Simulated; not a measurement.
Given:

```
SrO2
1.0
   -1.78167     1.78167     3.40881
    1.78167    -1.78167     3.40881
    1.78167     1.78167    -3.40881
Sr O
1 2
Cartesian
  0.00000   0.00000   0.00000
  0.00000   0.00000   2.65755
  0.00000   0.00000   4.16008
```

Level of theory: PBE, rigid bands (plane waves, PAW, scalar-relativistic). Condition of this run: functional PBE, cell relaxed with it. How the cell was made: cell and atoms relaxed with PBE.

**Question.** Predict the electron conductivity mass (n e² τ/σ) at 300 K, by direction if it differs.

**Answer.** 5.1 (x), 5.1 (y), 0.43 (z) mₑ.

**Question.** What conductivity effective mass do dilute holes have at 300 K?

**Answer.** 4.9 (x), 4.9 (y), 1.51 (z) mₑ.

**Question.** And the band gap?

**Answer.** 2.99 eV at this level; semilocal functionals usually fall short of the measured gap.

Rigid bands, one relaxation time for all states, no polarons. Spin-orbit coupling is left out; where it splits the top of the valence band it changes the hole mass and lowers the gap by about a third of the splitting.

Formula and space group known from diffraction (Crystallography Open Database), not checked to be the room-temperature form: SrO2 (I4/mmm).
